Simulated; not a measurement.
Start of a relaxation of antimonene on antimonene on antimonene on antimonene (facing Sb atop Sb, which symmetry holds and which is mostly a maximum against sliding; antimonene a predicted or substrate-bound sheet, here free):

```yaml
crystal:
  lattice:
    - [4.06908, 0.00000, 0.00000]
    - [-2.03454, 3.52392, 0.00000]
    - [0.00000, 0.00000, 34.61000]
  atoms:
    - { symbol: Sb, position: [0.33333, 0.66667, 0.26004] }
    - { symbol: Sb, position: [0.66667, 0.33333, 0.30743] }
    - { symbol: Sb, position: [0.66667, 0.33333, 0.40422] }
    - { symbol: Sb, position: [0.33333, 0.66667, 0.45160] }
    - { symbol: Sb, position: [0.33333, 0.66667, 0.54840] }
    - { symbol: Sb, position: [0.66667, 0.33333, 0.59578] }
    - { symbol: Sb, position: [0.66667, 0.33333, 0.69257] }
    - { symbol: Sb, position: [0.33333, 0.66667, 0.73996] }
```

Computed with PBE+D3(BJ) (plane waves to 420 eV, PAW). Spin–orbit coupling is left out. Its k-point mesh 9×9×1, Fermi–Dirac width 0.01 eV. A dipole correction is on.

Held fixed: the whole cell; free forces relaxed under 0.012 eV/Å.

### Question
What does it relax into, and how much energy is released?

### Answer
The energy falls by 0.233 eV, and the end has space group P-6m2, which the start had and the run cannot lower; the largest move of an atom within the cell is 1.028 Å (Sb1).

```yaml
crystal:
  lattice:
    - [4.06908, 0.00000, 0.00000]
    - [-2.03454, 3.52392, 0.00000]
    - [0.00000, 0.00000, 34.61000]
  atoms:
    - { symbol: Sb, position: [0.33333, 0.66667, 0.23035] }
    - { symbol: Sb, position: [0.66667, 0.33333, 0.27806] }
    - { symbol: Sb, position: [0.66667, 0.33333, 0.39429] }
    - { symbol: Sb, position: [0.33333, 0.66667, 0.44201] }
    - { symbol: Sb, position: [0.33333, 0.66667, 0.55799] }
    - { symbol: Sb, position: [0.66667, 0.33333, 0.60571] }
    - { symbol: Sb, position: [0.66667, 0.33333, 0.72194] }
    - { symbol: Sb, position: [0.33333, 0.66667, 0.76965] }
```
